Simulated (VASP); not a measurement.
CaO: stress against strain

CaO (rock salt, Fm-3m, 13.618 Å³/atom and stress up to 0.09 GPa in the relaxed cell, cube axes along x, y and z) under an equal strain ε along x and y, with z held. PBEsol in VASP (plane waves, PAW), 600 eV, 12×12×12 Γ-centred mesh, Gaussian smearing 0.05 eV; ions are relaxed, or left where forces stay under 0.02 eV/Å, within the symmetry of each cell. Stress is positive for a compressed cell.

Here s stands for strain and y for stress xx.

```
strain (%)  stress xx (GPa)
----------  ---------------
-3.00                     ?
-1.50                  4.69
-1.00                  2.99
-0.50                  1.40
0.00                  -0.09
0.50                  -1.47
1.00                  -2.77
1.50                  -3.98
```

Task: Using a straight line, estimate the missing y at s = -3.00 from the other rows, showing the fit.

Result: Means: s 0, y 0.110. About the means, the sum of products is -20.200 and the sum of squares of s is 7.0000; the slope is their ratio. Least squares gives y = 0.110 - 2.8857·s. Residuals (row less fit): 0.251, -0.006, -0.153, -0.200, -0.137, 0.006, 0.239; standard error 0.201 (degrees of freedom: 5). The slope gives the elastic constants C11 + C12 = 289 ± 8 GPa (± standard error of the fit, which holds the terms cut off). At the withheld row, y = 0.110 - 2.8857 × (-3.0) = 8.767 GPa. The calculation gives 10.53 GPa, 1.763 GPa above the prediction (12.2 % of the range of y in the table). The row lies outside the fitted rows, so this is an extrapolation. From the scatter of the fitted rows alone, a prediction at this place has a standard error of 0.314 GPa, so the miss is 5.6 times that.

A polynomial of degree 2 through the 12 other runs of the series gives 10.40 there, so most of the miss is curvature that the fit leaves out. Rows are the converged runs of the series near zero and its far end, less any whose ions stayed unrelaxed beside relaxed ones; series whose fitted rows scatter by over a few per cent of the range, as at a crossing or softening among them, aren't shown in this form. Most that stay on the fit to the last digits aren't either.
